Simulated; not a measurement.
An input (PBE (PAW, no SOC)):

Input:
```yaml
crystal:
  lattice:
    - [3.2039969904, 0, 0.0365255657]
    - [-1.6019984952, 2.7747427873, -0.0182627828]
    - [0.0578272722, 0, 5.0725677402]
  atoms:
    - { symbol: Hf, position: [0.6666666667, 0.3333333333, 0.75] }
    - { symbol: Hf, position: [0.3333333333, 0.6666666667, 0.25] }
basis: { ecutwfc: 420, ecutrho_ratio: 4, xc_grid: 2, fft_grid_basis: typed }
kpoints: { mp_grid: { grid: [21, 21, 12] } }
hamiltonian:
  xc: pbe
  dispersion: none
  pseudopotentials: { kind: paw }
scf: { occupations: { method: fermi_dirac, width: 0.1 }, convergence: { dr2_threshold: 0.0000000002 } }
relax: { f_tol: 0.005, max_steps: 50 }
output: { forces: true, stress: true }
checkpoint: { write: state.ck, write_every: 1000 }
```

### Question
Which symmetry and how many k-points will the program report, and about how many plane waves at Γ?

### Answer
Space group C2/c (ITA 15) with 4 operations, k-points 1397 of 5292, and 893 plane waves at Γ.

The cells carry an imposed strain or load. No phonon test of stability was made. The final runs are not spin-polarised. The cell was made from Hf in the hcp (Mg type) structure (space group P6_3/mmc, No. 194) by this change: tensor shear ε_xz = +1.14 %.
